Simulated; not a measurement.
Starting structure for OH on the 1x1 (10-10) surface of wurtzite CdS (cut with top plane Cd + S), one in a 2x1 cell, started at the site 'over Cd at depth 1.2 Å'.

Host crystal: wurtzite CdS, with a band gap (PBE, scalar-relativistic without spin-orbit coupling).

```xyz
26
Lattice="8.3926 0.0000 0.0000 0.0000 6.8290 0.0000 0.0000 0.0000 27.5000" Properties=species:S:1:pos:R:3 pbc="T T T"
Cd     2.0982     7.1290    10.0868
Cd     6.2945     7.1290    10.0868
S      2.0982     2.6061     9.3042
S      6.2945     2.6061     9.3042
Cd     0.0000     3.3015    10.5422
Cd     4.1963     3.3015    10.5422
S      0.0000     5.9142    10.7892
S      4.1963     5.9142    10.7892
Cd     0.0000     6.7474    13.2640
Cd     4.1963     6.7474    13.2640
S      0.0000     2.4918    13.0486
S      4.1963     2.4918    13.0486
Cd     2.0982     3.3329    14.2360
Cd     6.2945     3.3329    14.2360
S      2.0982     5.9063    14.4514
S      6.2945     5.9063    14.4514
Cd     2.0982     6.7160    16.9578
Cd     6.2945     6.7160    16.9578
S      2.0982     2.4997    16.7108
S      6.2945     2.4997    16.7108
Cd     0.0000     3.7145    17.4132
Cd     4.1963     3.7145    17.4132
S      0.0000     6.0206    18.1958
S      4.1963     6.0206    18.1958
O      2.0982     6.7160    19.0958
H      2.6482     6.7160    19.8958
```

Calculation: PBE (plane waves to 420 eV, PAW).

Set-up: 26 atoms, 8.9 Å thick at the start under the adsorbate (thin: gaps and levels are the slab's own); mesh 3x3x1; 0.01 eV smearing; dipole correction on; 12 atoms held, the rest relaxed; no symmetry held; spin-polarised, no spin-orbit, no U, no dispersion correction. Held atoms (counted from 1): 1, 2, 3, 4, 5, 6, 7, 8, 9, 10, 11, 12.

### Question
Which atoms move most when this structure relaxes, how far, and what energy is gained?

### Answer
the energy falls by 1.33 eV. The run ends with a moment of 1.0 μB a cell. At the end it is bonded to Cd. In PBE it is, or lies within 0.03 eV of, the lowest of the starts that converged. Moves over a fifth of the largest (Å, atoms counted from 1):

| atom | Δx | Δy | Δz |
|---|---|---|---|
| H26 | 1.99 | 1.37 | -0.01 |
| O25 | 1.84 | 1.52 | 0.13 |
| Cd22 | -0.01 | -0.53 | 0.58 |

Path of the relaxation:

```json
[
 {"step": "1", "E − E_final (eV)": "1.330"},
 {"step": "4", "E − E_final (eV)": "0.748"},
 {"step": "8", "E − E_final (eV)": "0.632"},
 {"step": "11", "E − E_final (eV)": "0.613"},
 {"step": "14", "E − E_final (eV)": "0.376"},
 {"step": "17", "E − E_final (eV)": "0.051"},
 {"step": "22", "E − E_final (eV)": "0.002"},
 {"step": "25", "E − E_final (eV)": "0.000"}
]
```
